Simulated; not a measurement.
The reference is C in the diamond structure (space group Fd-3m, No. 227).

```xyz
2
Lattice="0.0000 1.7858 1.7858 1.7858 0.0000 1.7858 1.7858 1.7858 0.0000" Properties=species:S:1:pos:R:3 pbc="T T T"
C      1.7858     1.7858     1.7858
C      2.6787     2.6787     2.6787
```

All numbers come from PBE, no SOC.

One change was made to it. Results:

The band gap changes from 4.13 eV to zero; the density increases by 7.68 g/cm³ (3.50 g/cm³ → 11.18 g/cm³).

Name the change that was made.
(A) C → Be
(B) C → Au
(C) C → Pd

B, C → Au. For comparison, the density in the other runs: C → Be gives 1.02 g/cm³; C → Pd gives 7.21 g/cm³.

Stability against distortions was not tested. As relaxed here, Au, Be and Pd are hypothetical phases, not in the database extracts checked. All final runs are without spin polarisation. Pd lies near a magnetic instability that expansion can trigger; it was not tested. Pd has a high density of states at the Fermi level and may be magnetic at this level.
